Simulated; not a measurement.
## How the smallest direct gap on the k points sampled of LiGeN (P6₃mc, No. 186, 6 atoms in the cell; start mp-1246087) moves with the method

No measured value is used here.

```
level (code)                                 value (eV)  cell (Å³/atom)
-------------------------------------------  ----------  --------------
LDA                                       2.42           11.54
PBE                                       2.41           12.38
PBE+SOC                             (withheld)           11.94
PBEsol                                    2.42           11.94
PBEsol+SOC                                2.41           11.94
r²SCAN                                    2.80           12.05
r²SCAN+SOC                                2.79           11.94
dielectric-dependent PBEsol hybrid  (withheld)           11.94
HSE06                                     3.22           11.94
HSE06+SOC                                 3.22           11.94
PBE0                                (withheld)           11.94
r²SCAN0                             (withheld)           11.94
```

Problem. Complete the blanks.

Solution. 
- PBE+SOC, value (eV): 2.45
- dielectric-dependent PBEsol hybrid, value (eV): 3.16
- PBE0, value (eV): 3.91
- r²SCAN0, value (eV): 4.15

At these levels the smallest gap is indirect and lower: LDA 1.50, PBE 1.45, PBE+SOC 1.50, PBEsol 1.46, PBEsol+SOC 1.46, r²SCAN 1.83, r²SCAN+SOC 1.82, dielectric-dependent PBEsol hybrid 2.19, HSE06 2.21, HSE06+SOC 2.21, PBE0 2.87, r²SCAN0 3.12 eV. Computed values are for a static lattice. Levels without +SOC have no spin–orbit coupling; where heavier elements are present it shifts gaps, mostly down, and can invert bands.  The dielectric-dependent PBEsol hybrid took an exact-exchange fraction of 0.125 (1/ε∞ as computed). Values are at the PBEsol cell; LDA at the level's own relaxed cell; PBE at the level's own equilibrium cell; PBEsol at the level's own equilibrium cell; r²SCAN at the level's own relaxed cell. Cutoffs and k meshes differ between the levels. The program's density-functional and Hartree–Fock values are scalar-relativistic unless marked +SOC, with PAW data made under PBE.

A start named mp-… is a Materials Project structure, which need not be a measured phase.
